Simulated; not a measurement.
We consider cubic perovskite KNiF₃, described by PBEsol (PAW).

Numerical settings: plane-wave cutoff 520 eV, 8×8×8 k mesh, Fermi–Dirac smearing 0.01 eV, spin-polarised with parallel moments, scalar-relativistic PAW data made under PBE.

Response to compression and expansion:

| V (Å³/atom) | P (GPa) | direct gap at Γ (eV) | smallest gap on the k mesh (eV) |
|---|---|---|---|
| 12.044 | 6.11 | 1.516 | 0.291 |
| 12.300 | 3.83 | 1.479 | 0.344 |
| 12.556 | 1.80 | 1.445 | 0.393 |
| 12.812 | 0.00 | 1.413 | 0.440 |
| 13.069 | -1.61 | 1.383 | 0.483 |
| 13.325 | -3.05 | 1.355 | 0.524 |
| 13.581 | -4.33 | 1.329 | 0.537 |

The fundamental gap (0.44 eV at the equilibrium volume, with added k points) lies elsewhere than Γ–Γ.

Note: the parallel (ferromagnetic) order was assumed, whereas real KNiF₃ is a G-type antiferromagnet, so these gaps belong to the ferromagnetic state and not to the ground state; the cell was held cubic, with the volume as its only free parameter; without U or exact exchange, gaps and moments of open d shells tend to come out too small.

The program is a code for electronic structure.
